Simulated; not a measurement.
Given:

```xyz
5
Lattice="3.9994 -0.0097 0.0472 -0.0097 3.9609 0.0137 0.0472 0.0137 3.9601" Properties=species:S:1:pos:R:3 pbc="T T T"
Pb     0.0000     0.0000     0.0000
Ti     2.0184     1.9824     2.0105
O      0.0187     1.9873     1.9869
O      1.9948     1.9756     0.0304
O      2.0233     0.0020     2.0036
```

No spin polarisation.

Method: DFT with PBE, PAW potentials and a 420 eV plane-wave cutoff, scalar-relativistic without spin-orbit coupling. Settings: 8×8×8 k-points, 0.05 eV Fermi–Dirac smearing.

Q: Predict the band gap and gap character.

A: 
- Band gap: 1.62 eV
- Gap character: indirect, Z → Y

With Pb present, leaving out spin-orbit coupling can change the band edges. The cells carry an imposed strain or load. Stability against distortions was not tested. The final runs are not spin-polarised. The cell was made from PbTiO₃ in the cubic perovskite structure (space group Pm-3m, No. 221) by this change: strain tensor (xx, yy, zz, yz, xz, xy) = (+0.83, −0.14, −0.16, +0.35, +1.19, −0.25) %. Many cubic perovskites are stable only at high temperature; tilts and polar distortions were not tested. This is not the structure that PbTiO3 has at room temperature and ambient pressure.
